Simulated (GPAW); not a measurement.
GPAW run on the (001) slab of Ag (cut from a parent of space group no. 225; 4 atoms in the cell): self-consistent single point.

Level of theory: PBE, GPAW PAW datasets PBE (gpaw-data 1.0.1) (plane waves; GPAW).

The change in words: vacuum of 5 angstrom (first run: 14 Å). Reference geometry:
```yaml
crystal:
  lattice:
    - [2.90653, 0.00000, 0.00000]
    - [-2.90653, 2.90653, 0.00000]
    - [0.00000, 0.00000, 20.16570]
  atoms:
    - { symbol: Ag, position: [0.00000, 0.00000, 0.44904] }
    - { symbol: Ag, position: [0.00000, 0.50000, 0.34712] }
    - { symbol: Ag, position: [0.00000, 0.00000, 0.65288] }
    - { symbol: Ag, position: [0.00000, 0.50000, 0.55096] }
```

Reference input (self-consistent single point, DFT PBE, plane waves, GPAW PAW datasets PBE (gpaw-data 1.0.1)): mode = pw; ecut = 600 eV; xc = PBE; kpts = 7 7 1; mesh shift (steps) = 0 0 0; occupations.name = fermi-dirac; occupations.width = 0.1 eV; nbands = -12; convergence.forces = 0.001 eV/Å; symmetry.symmorphic = false; symmetry.tolerance = 0.0005; maxiter = 120. This run's input differs from it in these lines:

```diff
@@ -7,7 +7,7 @@
                     [-2.906527, 2.906527, 0.000000],
-                    [0.000000, 0.000000, 20.165700]],
-              scaled_positions=[[0.000000, 0.000000, 0.449040],
-                                [0.000000, 0.500000, 0.347124],
-                                [0.000000, 0.000000, 0.652876],
-                                [0.000000, 0.500000, 0.550960]],
+                    [0.000000, 0.000000, 11.165703]],
+              scaled_positions=[[0.000000, 0.000000, 0.407964],
+                                [0.000000, 0.500000, 0.223900],
+                                [0.000000, 0.000000, 0.776100],
+                                [0.000000, 0.500000, 0.592036]],
               pbc=True)
```

Log, with long lists cut:

```
     iter     time        total  log10-change:
                         energy   eigst   dens  force
iter:   1 --:--:--   -11.486575
iter:   2 --:--:--   -11.309358   -2.11  -1.57
iter:   3 --:--:--   -10.805690   -1.84  -1.60
iter:   4 --:--:--   -10.720414   -3.31  -2.12
iter:   5 --:--:--   -10.719099   -3.08  -2.11
iter:   6 --:--:--   -10.707797c  -3.52  -2.55
iter:   7 --:--:--   -10.705980c  -5.07  -2.92
iter:   8 --:--:--   -10.705139c  -5.14  -3.04
iter:   9 --:--:--   -10.704621c  -5.06  -3.24
iter:  10 --:--:--   -10.704639c  -6.61  -3.62
iter:  11 --:--:--   -10.704653c  -6.56  -3.68
iter:  12 --:--:--   -10.704620c  -6.51  -3.77
iter:  13 --:--:--   -10.704624c  -7.06  -4.03c
iter:  14 --:--:--   -10.704625c  -7.64c -4.20c
iter:  15 --:--:--   -10.704625c  -7.58c -4.35c -1.94
iter:  16 --:--:--   -10.704629c  -8.21c -4.48c -2.30
iter:  17 --:--:--   -10.704629c  -8.36c -4.54c -3.10c
Converged after 17 iterations.

Dipole moment: (0.000000, -0.000000, 0.000000) |e|*Ang

Energy contributions relative to reference atoms: (reference = -578391.305415)

Kinetic:         -6.869067
Potential:       +1.287354
External:        +0.000000
XC:              -5.714597
Entropy (-ST):   -0.048081
Local:           +0.615722
SIC:             +0.000000
--------------------------
Free energy:    -10.728669
Extrapolated:   -10.704629

Showing only first 2 kpts
 Kpt  Band  Eigenvalues  Occupancy
  0    32      1.96286    2.00000
  0    33      1.96286    2.00000
  0    34      2.05306    2.00000
  0    35      5.27335    0.00138

  1    32      1.94145    2.00000
  1    33      2.01900    2.00000
  1    34      3.21224    2.00000
  1    35      6.28409    0.00000

Fermi level: 4.54565

No gap
No difference between direct/indirect transitions
Energy (eV): -10.704629

Forces in eV/Ang:
  0 Ag    0.00000    0.00000   -0.13274
  1 Ag    0.00000   -0.00000   -0.06412
  2 Ag    0.00000   -0.00000    0.06412
  3 Ag    0.00000    0.00000    0.13274

Stress tensor:
     0.001514     0.000001     0.000000
     0.000001     0.001514     0.000000
     0.000000     0.000000     0.004158
Stress (GPa, Voigt): [2.426e-01 2.426e-01 6.662e-01 0.000e+00 0.000e+00 1.000e-04]
```

The run converged in 17 iterations. GPAW prints stress with tension positive. Against the reference run the free energy falls by 21.4 meV/atom and the largest force goes from 0.143 to 0.133 eV/Å. The full log also holds: “site-packages/gpaw/utilities/gpts.py:44: UserWarning: Initial realspace grid (18,24,64) inconsistent with symmetries.”. The full log also holds: “site-packages/gpaw/utilities/gpts.py:71: UserWarning: Using symmetrized grid: (24,24,64).”.

The starting cell has typed, rounded lattice constants, without a prior relaxation at this level. The slab is cut from that crystal, and its faces are unrelaxed. Its lattice was rescaled by up to half a per cent.

Cost on one core of a shared machine: roughly 80 s.
